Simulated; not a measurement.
# BeSe under a change: strain tensor (xx, yy, zz, yz, xz, xy) = (−1.54, +0.01, −0.78, −0.12, +1.87, −0.04) %

Consider BeSe in the zinc blende structure (space group F-43m, No. 216; a = 5.1778 Å). Axes: x, y, z lie along the cube axes.

Now apply this change: the symmetric strain tensor [-0.0154 -0.0004 0.0186; -0.0004 0.0001 -0.0011; 0.0186 -0.0011 -0.0078], atoms relaxed at fixed cell.

All numbers come from DFT with PBE, PAW potentials and a 420 eV plane-wave cutoff, no spin-orbit coupling. k-mesh 11×11×11 (Γ-centred); smearing 0.05 eV (Fermi–Dirac).

- Volume per atom = 16.95 Å³ (base 17.35 Å³)
- Space group = P1 (No. 1) (base F-43m (No. 216))
- Shortest interatomic distance = 2.210 Å (base 2.242 Å)
- Energy relative to the base (free energy F) = +8.1 meV/atom
- Band gap = 2.39 eV (base 2.67 eV)
- Gap character = indirect, Γ → U
- Smallest direct gap = 4.07 eV (base 4.22 eV)
- Electron mass = 0.87 mₑ along k, 0.27 mₑ across (at X) (base 0.90 mₑ along k, 0.27 mₑ across (at X))
- Valence-band top at Γ (three highest levels, from the VBM) = 0.00, -0.24, -0.31 eV (base 0.00, 0.00, 0.00 eV)
- Valley order (the lowest conduction-band minima on the path, energy above the VBM, named in the base's zone) = X along [100] 2.39 eV; X along [001] 2.44 eV; X along [010] 2.45 eV (base X along ⟨100⟩ 2.67 eV)
- Largest internal atomic displacement = 0.011 Å
- Stress (xx, yy, zz, yz, xz, xy; compression positive) = (2.54, 1.18, 1.96, 0.16, -2.65, 0.06) GPa

Masses are band curvatures over ±0.01 Å⁻¹ around the edge. Along k means along the line from Γ to the band edge. No phonon test of stability was made. k-point labels follow each cell's own Brillouin zone.
